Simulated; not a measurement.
Arrangements of (Si,Ge,Sn) (diamond start, 16 atoms, Si 0.375, Ge 0.250, Sn 0.375; order 0 is random, negative favours unlike neighbours; against end members of that type):

A. P-1 cell, first-shell order +0.33
B. Amm2 cell, first-shell order -0.52
C. P1 cell, first-shell order +0.19

Calculation: PBE (plane waves to 420 eV, PAW). Scalar-relativistic, without spin–orbit coupling.

Q: Order them by mixing enthalpy, lowest first, and name any that are too close to rank.

A: B (128 meV/site), then A (177 meV/site) and C (179 meV/site), too close to rank on the 4×4×4 k-mesh used
